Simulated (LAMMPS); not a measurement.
MD from the melt across the composition of Au (fcc) with a share x of Au sites Pt; each row has its own temperature.

Level of theory: classical MD, pair style eam, the elements' _u3.eam files (universal-3 set of Foiles, Baskes and Daw), run in LAMMPS.

```
x                     volume   state                  enthalpy  self-diffusion coefficient of Au (not corrected for cell size)  T (K)
----  ----------------------  ------  ------------------------  --------------------------------------------------------------  -----
0.25  18.979 ± 0.004 Å³/atom  liquid  -3.6266 ± 0.0002 eV/atom                                       (7.5 ± 0.1) × 10^-5 cm²/s   2120
0.5   18.373 ± 0.003 Å³/atom  liquid  -4.0004 ± 0.0004 eV/atom                                       (8.9 ± 0.2) × 10^-5 cm²/s   2360
0.75  17.810 ± 0.003 Å³/atom  liquid  -4.3801 ± 0.0006 eV/atom                                       (8.6 ± 0.3) × 10^-5 cm²/s   2610
```

Caution: a run this short can hold a crystal over, or a liquid under, the potential's own melting point, which these runs don't give.

States go by the mean squared displacement: a species diffuses where it passes 1.5 Å², still rises and gives D over 1e-6 cm²/s; a crystal has left its structure where atoms lie 0.35 Å off their sites on average or a cubic box changes its shape by 3 %, or the axial ratios of another lie 8 % off the starting cell's, which the potential's own relaxation can also do.

Errors of D are the spread over four groups of atoms in one short run; a floor of about 5 %, a picked value, is safer.

Uncertainties are statistical and leave out the potential's own error.
